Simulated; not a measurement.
Input:

End structure of a constructed model of the (111) surface of fcc Rh, (√3x√3)R30° layer of Ga, one a cell, on the site that continues the host's stacking (bottom of the slab: a bare face, its two planes held):

```xyz
19
Lattice="4.0623 2.3454 0.0000 -4.0623 2.3454 0.0000 0.0000 0.0000 29.5000" Properties=species:S:1:pos:R:3 pbc="T T T"
Rh    -2.7082     1.5636     8.0847
Rh     0.0000     1.5636     8.0847
Rh     2.7082     1.5636     8.0847
Rh    -1.3541     0.7818    10.2959
Rh     1.3541     0.7818    10.2959
Rh     0.0000     3.1272    10.2959
Rh     0.0007    -0.0004    12.4872
Rh    -1.3548     2.3450    12.4872
Rh     1.3541     2.3462    12.4872
Rh    -2.7082     1.5636    14.7164
Rh     0.0000     1.5636    14.7113
Rh     2.7082     1.5636    14.7113
Rh    -1.3597     0.7850    16.9125
Rh     1.3541     0.7753    16.9125
Rh     0.0056     3.1304    16.9125
Rh    -0.0135     0.0078    19.1221
Rh    -1.3406     2.3532    19.1221
Rh     1.3541     2.3298    19.1221
Ga    -2.7082     1.5636    21.0874
```

Slab: 19 atoms, 13.3 Å thick at the start with caps and adatoms (thin: gaps and levels are the slab's own); k 9x9x1, smearing 0.1 eV, dipole-corrected; 6 atoms held, the rest relaxed; start symmetry kept, larger cells not searched; no spin, no spin-orbit, no U. It is one candidate, not shown to be the stable structure of the face.

Problem. Predict the work function of the top face from the program with PBE.

Solution. 4.30 eV
